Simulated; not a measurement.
Structures of equal composition on the (111)B surface of zinc-blende GaAs (As plane on top): 2x2 O adatom at H3; 2x2 O adatom at T4. The slabs share one bottom face, and each structure is named by its start. These are constructed structures in small cells; real faces may alloy, dewet or reconstruct in larger ones, and not all known structures of the face are among them. Slabs of about 14 Å with all that they carry, Fermi-Dirac smearing of 0.025 eV. Bottom of the slabs: H caps. Relaxed from the named starts with such symmetry as they have, on meshes of like density; energies extrapolated to zero smearing; no spin-orbit coupling, no U. Spin-polarised runs, if any, are marked in brackets, and their order is one that fits the cell; the others ran without spin. Where a second, spin-polarised start was run, the lower counts.

Host crystal: zinc-blende GaAs, with a band gap (PBE, scalar-relativistic without spin-orbit coupling).

The numbers are results of r2SCAN, at the PBE geometry (plane waves to 500 eV, PAW), not measurements.

Q: Order them by energy per 1x1 cell (lowest first) at the level r2SCAN, at the PBE geometry.

A: 2x2 O adatom at T4 (0.000 eV (2 As–O bonds formed) [spin, 0.3 μB a cell], no gap over 0.04 eV on the mesh), 2x2 O adatom at H3 (0.184 eV (1 As–Ga bonds broke) [spin, 0.4 μB a cell], no gap over 0.04 eV on the mesh)
